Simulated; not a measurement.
## SnSe2: Se → As

Consider SnSe₂ in the CdI2 type structure (space group P-3m1, No. 164; a = 3.794 Å, c = 5.742 Å; layered, stacked along the Cartesian z axis).

It is then changed as follows: As takes the place of Se on all its sites, then cell and atoms are relaxed.

The values are results of plane-wave PAW DFT at the PBEsol-D3(BJ) level (unnamed code 420 eV), spin-orbit coupling left out, earlier PAW set, not measurements. Settings: 14×14×10 k-points, 0.05 eV Fermi–Dirac smearing, for the changed cell.

| quantity | base | changed | shift |
|---|---|---|---|
| density | 6.42 g/cm³ | 6.99 g/cm³ | +0.57 g/cm³ |
| lattice parameter a | 3.794 Å | 3.900 Å | +0.106 Å |
| c/a ratio | 1.514 | 1.243 | -0.271 |
| space group | P-3m1 (No. 164) | P-3m1 (No. 164) | – |
| shortest interatomic distance | 2.704 Å (Sn–Se) | 2.713 Å (As–As, between layers; Sn–As is 2.801 Å) | +0.009 Å (unlike pairs) |
| band gap | zero | zero | – |

Final structure:

```xyz
3
Lattice="3.8998 0.0000 0.0000 -1.9499 3.3773 0.0000 0.0000 0.0000 4.8457" Properties=species:S:1:pos:R:3 pbc="T T T"
Sn     0.0000     0.0000     0.0000
As     0.0000     2.2516     1.6659
As     1.9499     1.1258     3.1798
```

Whether these cells are dynamically stable was not tested. As relaxed here, SnAs2 is a hypothetical phase, not in the database extracts checked. All final runs are without spin polarisation. SnAs2 changed shape or symmetry markedly on relaxing and may have left the parent's structure type. Gaps under 0.05 eV, about the width of the smearing, are given as zero. Real SnSe2 is a semiconductor: its vanishing gap here is a miss of this level of theory and the cell relaxed with it.
